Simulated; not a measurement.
Cl on the 1x1 (110) surface of bcc Mo, one in a 3x3 cell, energies for each (63.6 Å²). Energies are against ½ Cl2(g), without zero-point or thermal terms; each row is named by its start.

The numbers are results of PBE (plane waves to 420 eV, PAW), not measurements.

Set-up: 37 atoms, 6.5 Å thick at the start under the adsorbate (thin: gaps and levels are the slab's own); mesh 4x4x1; 0.1 eV smearing; dipole correction on; 18 atoms held, the rest relaxed; each run with such symmetry as its start has; no spin, no spin-orbit, no U, no dispersion correction.

A negative adsorption energy means that the adsorbate is more stable on the surface than in its reference. Heights count from the host atoms within 0.3 Å of the top one.

```tsv
starting site	E_ads (eV)	height (Å)	nearest host atom (Å)	bonded to	Δ work function (eV)	lateral drift (Å)
top Mo	…	2.49	Mo 2.33	Mo	…	0.0
hollow Mo-Mo-Mo	…	1.95	Mo 2.50	3 Mo	-0.08	0.1
```

**Question.** Some entries are withheld; supply them.

**Answer.** 
- top Mo, E_ads (eV): -2.19
- top Mo, Δ work function (eV): 0.33
- hollow Mo-Mo-Mo, E_ads (eV): -2.81
